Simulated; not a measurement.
The reference is Ag in the fcc (Cu type) structure (space group Fm-3m, No. 225; a = 4.149 Å). Axes: x, y, z lie along the cube axes.

Calculations: PBE (PAW, without spin-orbit coupling).

Base values:

```
Quantity                        Result
-----------------------------  -------
Shortest interatomic distance  2.933 Å
```

Now apply this change: tensile biaxial strain of 4.18 % in the plane normal to [001], as in epitaxy on a mismatched substrate; the out-of-plane cell vector and the atoms relax.

Q: How does this affect the energy relative to the base and shortest interatomic distance?

A: The energy goes up by 6.9 meV/atom; the shortest interatomic distance shrinks by 0.033 Å, from 2.933 Å to 2.900 Å.

Without a gap, meshes like the base's 19×19×19 leave anisotropic stresses uncertain by several tenths of a GPa, and small strain energies with them. No phonon test of stability was made.
